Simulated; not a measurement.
Start from Sn (space group I4_1/amd, No. 141; a = 5.8331 Å, c = 3.1580 Å).

Level of theory: PBEsol (PAW, no SOC), earlier PAW set.

One change was made to it. Results:

| quantity | base | after |
|---|---|---|
| volume per atom | 26.86 Å³ | 23.55 Å³ |
| band gap | zero | zero |

Question: What was done to the base?
A) Sn → V
B) Sn → Cd
C) Sn → C

Answer: B, Sn → Cd. For comparison, the volume per atom in the other runs: Sn → V gives 13.41 Å³; Sn → C gives 5.61 Å³.

Whether these cells are dynamically stable was not tested. As relaxed here, Cd and V are hypothetical phases, not in the database extracts checked. Starting moments died away, wholly or in part, for Sn → V; another magnetic solution may exist. All final runs are without spin polarisation. C (to Fd-3m) changed shape or symmetry markedly on relaxing and may have left the parent's structure type.
